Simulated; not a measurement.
Start of a relaxation of zinc blende CdS, (001) cell, strained to CdSe -2.0% (CdS held in this type, which need not be the stable form; held in plane at the lattice of CdSe strained by -2 %):

```
CELL_PARAMETERS angstrom
      4.29403     0.00000     0.00000
      0.00000     4.29403     0.00000
      0.00000     0.00000     5.82366
ATOMIC_POSITIONS crystal
  Cd 0.00000 0.00000 0.00000
  S  0.50000 0.00000 0.25000
  Cd 0.50000 0.50000 0.50000
  S  0.00000 0.50000 0.75000
```

Level of theory: PBE (plane waves to 420 eV, PAW). Spin–orbit coupling is left out. Its k-point mesh 7×7×5, Fermi–Dirac width 0.01 eV.

Held fixed: cell quantities a, b, angles; free forces relaxed under 0.01 eV/Å.

What does it relax into, and how much energy is released?

The energy falls by 0.007 eV, and the end has space group I-4m2, which the start had and the run cannot lower.

```
CELL_PARAMETERS angstrom
      4.29403     0.00000     0.00000
      0.00000     4.29403     0.00000
      0.00000     0.00000     5.71483
ATOMIC_POSITIONS crystal
  Cd 0.00000 0.00000 0.00000
  S  0.50000 0.00000 0.25000
  Cd 0.50000 0.50000 0.50000
  S  0.00000 0.50000 0.75000
```
